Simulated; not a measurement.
Consider GaP in the zinc blende structure (space group F-43m, No. 216; a = 5.4514 Å).

The other end (x = 1) is GaAs in the zinc blende structure (space group F-43m, No. 216): 22.75 Å³/atom, gap 0.96 eV.

All numbers come from r2SCAN (plane waves to 500 eV, PAW, spin-orbit coupling left out).

For the base:

The band gap is 1.85 eV.

The change: a fraction x = 0.75 of the P sites is given to As, ordered in a cell of 8 atoms (starting symmetry P-43m) and fully relaxed.

Starting cell:

```yaml
crystal:
  lattice:
    - [-5.61441, 0.00000, 0.00000]
    - [0.00000, -5.61441, 0.00000]
    - [0.00000, 0.00000, 5.61441]
  atoms:
    - { symbol: As, position: [0.25000, 0.25000, 0.75000] }
    - { symbol: P, position: [0.75000, 0.25000, 0.25000] }
    - { symbol: As, position: [0.25000, 0.75000, 0.25000] }
    - { symbol: As, position: [0.75000, 0.75000, 0.75000] }
    - { symbol: Ga, position: [0.00000, 0.00000, 0.00000] }
    - { symbol: Ga, position: [0.50000, 0.00000, 0.50000] }
    - { symbol: Ga, position: [0.00000, 0.50000, 0.50000] }
    - { symbol: Ga, position: [0.50000, 0.50000, 0.00000] }
```

Problem. Estimate the effect on the mean first-shell distances and band gap.

Solution. The mean first-shell distances is P–Ga 2.388 Å (end compound 2.361 Å), As–Ga 2.444 Å (end compound 2.454 Å); the band gap decreases by 0.57 eV (1.85 eV → 1.28 eV).

These are small ordered cells, not random alloys; other orderings at the same x differ. Whether these cells are dynamically stable was not tested.

The program is an electronic-structure code.
